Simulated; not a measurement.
This concerns the energy change from cell B to cell A (H taken out, in a slab cell with nine atoms a plane). Reaction: cell B → cell A + H (atom). Negative: the products are lower in energy.

Cell A: a slab of composition C36H17Si36, SiC in 4H stacking (A B C B A along the normal), cut along (0001), on the in-plane lattice of 3C SiC (zinc blende, F-43m), 89 atoms, hexagonal cell of 9.29 Å (74.8 Å²), symmetry P3m1 within 0.02 Å, 10.8 Å thick under 16 Å of vacuum, in-plane vectors held at the crystal's; planes from bottom to top: H8 | Si9C9 | C9 | Si9 | C9 | Si9 | C9 | Si9 | H9, its two faces unlike (dipole correction applied); foreign atoms: nine times H bound to 1 Si at 1.50 Å; eight times H bound to 1 C at 1.11 Å; spin state with PBE: net moment 1.0 μB a cell, k-point mesh 3×3×1.
```yaml
crystal:
  lattice:
    - [9.29080, 0.00000, 0.00000]
    - [-4.64540, 8.04607, 0.00000]
    - [0.00000, 0.00000, 26.84103]
  atoms:
    - { symbol: C, position: [0.00000, 0.00000, 0.34666] }
    - { symbol: Si, position: [0.11173, 0.22346, 0.36250] }
    - { symbol: C, position: [0.11152, 0.22303, 0.43374] }
    - { symbol: Si, position: [0.22227, 0.11113, 0.45709] }
    - { symbol: C, position: [0.22223, 0.11111, 0.52798] }
    - { symbol: Si, position: [0.11112, 0.22225, 0.55145] }
    - { symbol: C, position: [0.11110, 0.22220, 0.62212] }
    - { symbol: Si, position: [0.00000, 0.00000, 0.64519] }
    - { symbol: H, position: [0.00000, 0.00000, 0.70108] }
    - { symbol: C, position: [0.99988, 0.33359, 0.34045] }
    - { symbol: Si, position: [0.11115, 0.55558, 0.36276] }
    - { symbol: C, position: [0.11116, 0.55558, 0.43338] }
    - { symbol: Si, position: [0.22251, 0.44502, 0.45724] }
    - { symbol: C, position: [0.22231, 0.44461, 0.52808] }
    - { symbol: Si, position: [0.11104, 0.55552, 0.55151] }
    - { symbol: C, position: [0.11107, 0.55554, 0.62215] }
    - { symbol: Si, position: [0.99997, 0.33328, 0.64518] }
    - { symbol: H, position: [0.99991, 0.33324, 0.70107] }
    - { symbol: H, position: [0.99991, 0.33383, 0.29926] }
    - { symbol: C, position: [0.99988, 0.66629, 0.34045] }
    - { symbol: Si, position: [0.11173, 0.88827, 0.36250] }
    - { symbol: C, position: [0.11152, 0.88848, 0.43374] }
    - { symbol: Si, position: [0.22251, 0.77749, 0.45724] }
    - { symbol: C, position: [0.22231, 0.77769, 0.52808] }
    - { symbol: Si, position: [0.11112, 0.88888, 0.55145] }
    - { symbol: C, position: [0.11110, 0.88890, 0.62212] }
    - { symbol: Si, position: [0.99997, 0.66669, 0.64518] }
    - { symbol: H, position: [0.99991, 0.66666, 0.70107] }
    - { symbol: H, position: [0.99991, 0.66608, 0.29926] }
    - { symbol: C, position: [0.33371, 0.00012, 0.34045] }
    - { symbol: Si, position: [0.44439, 0.22219, 0.36271] }
    - { symbol: C, position: [0.44440, 0.22220, 0.43332] }
    - { symbol: Si, position: [0.55555, 0.11110, 0.45709] }
    - { symbol: C, position: [0.55555, 0.11110, 0.52795] }
    - { symbol: Si, position: [0.44446, 0.22223, 0.55143] }
    - { symbol: C, position: [0.44443, 0.22221, 0.62208] }
    - { symbol: Si, position: [0.33331, 0.00003, 0.64518] }
    - { symbol: H, position: [0.33334, 0.00009, 0.70107] }
    - { symbol: H, position: [0.33392, 0.00009, 0.29926] }
    - { symbol: C, position: [0.33371, 0.33359, 0.34045] }
    - { symbol: Si, position: [0.44442, 0.55558, 0.36276] }
    - { symbol: C, position: [0.44442, 0.55558, 0.43338] }
    - { symbol: Si, position: [0.55555, 0.44445, 0.45709] }
    - { symbol: C, position: [0.55555, 0.44445, 0.52795] }
    - { symbol: Si, position: [0.44448, 0.55552, 0.55151] }
    - { symbol: C, position: [0.44446, 0.55554, 0.62215] }
    - { symbol: Si, position: [0.33331, 0.33328, 0.64518] }
    - { symbol: H, position: [0.33334, 0.33324, 0.70107] }
    - { symbol: H, position: [0.33392, 0.33383, 0.29926] }
    - { symbol: C, position: [0.33333, 0.66667, 0.34062] }
    - { symbol: Si, position: [0.44442, 0.88885, 0.36276] }
    - { symbol: C, position: [0.44442, 0.88884, 0.43338] }
    - { symbol: Si, position: [0.55498, 0.77749, 0.45724] }
    - { symbol: C, position: [0.55539, 0.77769, 0.52808] }
    - { symbol: Si, position: [0.44448, 0.88896, 0.55151] }
    - { symbol: C, position: [0.44446, 0.88893, 0.62215] }
    - { symbol: Si, position: [0.33333, 0.66667, 0.64519] }
    - { symbol: H, position: [0.33333, 0.66667, 0.70107] }
    - { symbol: H, position: [0.33333, 0.66667, 0.29941] }
    - { symbol: C, position: [0.66641, 0.00012, 0.34045] }
    - { symbol: Si, position: [0.77781, 0.22219, 0.36271] }
    - { symbol: C, position: [0.77780, 0.22220, 0.43332] }
    - { symbol: Si, position: [0.88887, 0.11113, 0.45709] }
    - { symbol: C, position: [0.88889, 0.11111, 0.52798] }
    - { symbol: Si, position: [0.77777, 0.22223, 0.55143] }
    - { symbol: C, position: [0.77779, 0.22221, 0.62208] }
    - { symbol: Si, position: [0.66672, 0.00003, 0.64518] }
    - { symbol: H, position: [0.66676, 0.00009, 0.70107] }
    - { symbol: H, position: [0.66617, 0.00009, 0.29926] }
    - { symbol: C, position: [0.66667, 0.33333, 0.34057] }
    - { symbol: Si, position: [0.77781, 0.55561, 0.36271] }
    - { symbol: C, position: [0.77780, 0.55560, 0.43332] }
    - { symbol: Si, position: [0.88890, 0.44445, 0.45709] }
    - { symbol: C, position: [0.88890, 0.44445, 0.52795] }
    - { symbol: Si, position: [0.77777, 0.55554, 0.55143] }
    - { symbol: C, position: [0.77779, 0.55557, 0.62208] }
    - { symbol: Si, position: [0.66667, 0.33333, 0.64513] }
    - { symbol: H, position: [0.66667, 0.33333, 0.70101] }
    - { symbol: H, position: [0.66667, 0.33333, 0.29937] }
    - { symbol: C, position: [0.66641, 0.66629, 0.34045] }
    - { symbol: Si, position: [0.77654, 0.88827, 0.36250] }
    - { symbol: C, position: [0.77697, 0.88848, 0.43374] }
    - { symbol: Si, position: [0.88887, 0.77773, 0.45709] }
    - { symbol: C, position: [0.88889, 0.77777, 0.52798] }
    - { symbol: Si, position: [0.77775, 0.88888, 0.55145] }
    - { symbol: C, position: [0.77780, 0.88890, 0.62212] }
    - { symbol: Si, position: [0.66672, 0.66669, 0.64518] }
    - { symbol: H, position: [0.66676, 0.66666, 0.70107] }
    - { symbol: H, position: [0.66617, 0.66608, 0.29926] }
```

Cell B: a slab of composition C36H18Si36, SiC in 4H stacking (A B C B A along the normal), cut along (0001), on the in-plane lattice of 3C SiC (zinc blende, F-43m), 90 atoms, hexagonal cell of 9.29 Å (74.8 Å²), symmetry P3m1 within 0.02 Å, 10.8 Å thick under 16 Å of vacuum, in-plane vectors held at the crystal's; planes from bottom to top: H9 | C9 | Si9 | C9 | Si9 | C9 | Si9 | C9 | Si9 | H9, its two faces unlike (dipole correction applied); foreign atoms: nine times H bound to 1 Si at 1.50 Å; nine times H bound to 1 C at 1.11 Å; spin state with PBE: run without spin, k-point mesh 3×3×1.
```yaml
crystal:
  lattice:
    - [9.29080, 0.00000, 0.00000]
    - [-4.64540, 8.04607, 0.00000]
    - [0.00000, 0.00000, 26.84103]
  atoms:
    - { symbol: C, position: [0.00000, 0.00000, 0.34065] }
    - { symbol: Si, position: [0.11111, 0.22222, 0.36283] }
    - { symbol: C, position: [0.11111, 0.22222, 0.43342] }
    - { symbol: Si, position: [0.22222, 0.11111, 0.45718] }
    - { symbol: C, position: [0.22222, 0.11111, 0.52801] }
    - { symbol: Si, position: [0.11111, 0.22222, 0.55148] }
    - { symbol: C, position: [0.11111, 0.22222, 0.62213] }
    - { symbol: Si, position: [0.00000, 0.00000, 0.64519] }
    - { symbol: H, position: [0.00000, 0.00000, 0.70109] }
    - { symbol: H, position: [0.00000, 0.00000, 0.29944] }
    - { symbol: C, position: [0.00000, 0.33333, 0.34065] }
    - { symbol: Si, position: [0.11111, 0.55556, 0.36283] }
    - { symbol: C, position: [0.11111, 0.55556, 0.43342] }
    - { symbol: Si, position: [0.22222, 0.44444, 0.45718] }
    - { symbol: C, position: [0.22222, 0.44444, 0.52801] }
    - { symbol: Si, position: [0.11111, 0.55556, 0.55148] }
    - { symbol: C, position: [0.11111, 0.55556, 0.62213] }
    - { symbol: Si, position: [0.00000, 0.33333, 0.64519] }
    - { symbol: H, position: [0.00000, 0.33333, 0.70109] }
    - { symbol: H, position: [0.00000, 0.33333, 0.29944] }
    - { symbol: C, position: [0.00000, 0.66667, 0.34065] }
    - { symbol: Si, position: [0.11111, 0.88889, 0.36283] }
    - { symbol: C, position: [0.11111, 0.88889, 0.43342] }
    - { symbol: Si, position: [0.22222, 0.77778, 0.45718] }
    - { symbol: C, position: [0.22222, 0.77778, 0.52801] }
    - { symbol: Si, position: [0.11111, 0.88889, 0.55148] }
    - { symbol: C, position: [0.11111, 0.88889, 0.62213] }
    - { symbol: Si, position: [0.00000, 0.66667, 0.64519] }
    - { symbol: H, position: [0.00000, 0.66667, 0.70109] }
    - { symbol: H, position: [0.00000, 0.66667, 0.29944] }
    - { symbol: C, position: [0.33333, 0.00000, 0.34065] }
    - { symbol: Si, position: [0.44444, 0.22222, 0.36283] }
    - { symbol: C, position: [0.44444, 0.22222, 0.43342] }
    - { symbol: Si, position: [0.55556, 0.11111, 0.45718] }
    - { symbol: C, position: [0.55556, 0.11111, 0.52801] }
    - { symbol: Si, position: [0.44444, 0.22222, 0.55148] }
    - { symbol: C, position: [0.44444, 0.22222, 0.62213] }
    - { symbol: Si, position: [0.33333, 0.00000, 0.64519] }
    - { symbol: H, position: [0.33333, 0.00000, 0.70109] }
    - { symbol: H, position: [0.33333, 0.00000, 0.29944] }
    - { symbol: C, position: [0.33333, 0.33333, 0.34065] }
    - { symbol: Si, position: [0.44444, 0.55556, 0.36283] }
    - { symbol: C, position: [0.44444, 0.55556, 0.43342] }
    - { symbol: Si, position: [0.55556, 0.44444, 0.45718] }
    - { symbol: C, position: [0.55556, 0.44444, 0.52801] }
    - { symbol: Si, position: [0.44444, 0.55556, 0.55148] }
    - { symbol: C, position: [0.44444, 0.55556, 0.62213] }
    - { symbol: Si, position: [0.33333, 0.33333, 0.64519] }
    - { symbol: H, position: [0.33333, 0.33333, 0.70109] }
    - { symbol: H, position: [0.33333, 0.33333, 0.29944] }
    - { symbol: C, position: [0.33333, 0.66667, 0.34065] }
    - { symbol: Si, position: [0.44444, 0.88889, 0.36283] }
    - { symbol: C, position: [0.44444, 0.88889, 0.43342] }
    - { symbol: Si, position: [0.55556, 0.77778, 0.45718] }
    - { symbol: C, position: [0.55556, 0.77778, 0.52801] }
    - { symbol: Si, position: [0.44444, 0.88889, 0.55148] }
    - { symbol: C, position: [0.44444, 0.88889, 0.62213] }
    - { symbol: Si, position: [0.33333, 0.66667, 0.64519] }
    - { symbol: H, position: [0.33333, 0.66667, 0.70109] }
    - { symbol: H, position: [0.33333, 0.66667, 0.29944] }
    - { symbol: C, position: [0.66667, 0.00000, 0.34065] }
    - { symbol: Si, position: [0.77778, 0.22222, 0.36283] }
    - { symbol: C, position: [0.77778, 0.22222, 0.43342] }
    - { symbol: Si, position: [0.88889, 0.11111, 0.45718] }
    - { symbol: C, position: [0.88889, 0.11111, 0.52801] }
    - { symbol: Si, position: [0.77778, 0.22222, 0.55148] }
    - { symbol: C, position: [0.77778, 0.22222, 0.62213] }
    - { symbol: Si, position: [0.66667, 0.00000, 0.64519] }
    - { symbol: H, position: [0.66667, 0.00000, 0.70109] }
    - { symbol: H, position: [0.66667, 0.00000, 0.29944] }
    - { symbol: C, position: [0.66667, 0.33333, 0.34065] }
    - { symbol: Si, position: [0.77778, 0.55556, 0.36283] }
    - { symbol: C, position: [0.77778, 0.55556, 0.43342] }
    - { symbol: Si, position: [0.88889, 0.44444, 0.45718] }
    - { symbol: C, position: [0.88889, 0.44444, 0.52801] }
    - { symbol: Si, position: [0.77778, 0.55556, 0.55148] }
    - { symbol: C, position: [0.77778, 0.55556, 0.62213] }
    - { symbol: Si, position: [0.66667, 0.33333, 0.64519] }
    - { symbol: H, position: [0.66667, 0.33333, 0.70109] }
    - { symbol: H, position: [0.66667, 0.33333, 0.29944] }
    - { symbol: C, position: [0.66667, 0.66667, 0.34065] }
    - { symbol: Si, position: [0.77778, 0.88889, 0.36283] }
    - { symbol: C, position: [0.77778, 0.88889, 0.43342] }
    - { symbol: Si, position: [0.88889, 0.77778, 0.45718] }
    - { symbol: C, position: [0.88889, 0.77778, 0.52801] }
    - { symbol: Si, position: [0.77778, 0.88889, 0.55148] }
    - { symbol: C, position: [0.77778, 0.88889, 0.62213] }
    - { symbol: Si, position: [0.66667, 0.66667, 0.64519] }
    - { symbol: H, position: [0.66667, 0.66667, 0.70109] }
    - { symbol: H, position: [0.66667, 0.66667, 0.29944] }
```

Reference: an isolated H atom (doublet) in a box of 11 × 11 × 12 Å.

Plane-wave PAW calculations with the program, its default PAW set, cutoff 420 eV. The structures are at rest with PBE, within the held lattices; other levels are single points on them. HSE06 runs on coarser k-point meshes, mended by the PBE difference between the two meshes. Neutral cells; Fermi-Dirac smearing of at most 0.05 eV in the solids, energies taken to zero width. The lattices are those relaxed with PBE or held as stated, so at other levels the solids can be strained, which adds to the spread. Larger cells are relaxed from a start prepared with the learned potential CHGNet, on a coarser mesh till forces fall under 0.03 eV/Å, which some starts already meet. A dispersion term (D3(BJ), or D4 for r2SCAN) was computed beside these levels and is taken off wherever the name lacks it. Static lattices, no vibrational contributions. Cells are local rest points, mostly with their start's symmetry. Spin states are those reached from the starting moments, not proven ground states. Values are for these cell sizes. Cell A has symmetry P3m1 within 0.02 Å and got no random move, so less symmetric positions, which may lie lower, weren't tried. Cell B has symmetry P3m1 within 0.02 Å and got no random move, so less symmetric positions, which may lie lower, weren't tried.

Problem. What is the computed value (HSE06)?

Solution. 4.42 eV, for cell B → cell A + H (atom).

Problem. How does the value move with the functional?

Solution. 
```
Method  value (eV)  less HSE06
------  ----------  ----------
PBE           4.35       -0.07
```

The levels shown span 0.07 eV, from PBE (4.35) to HSE06 (4.42).
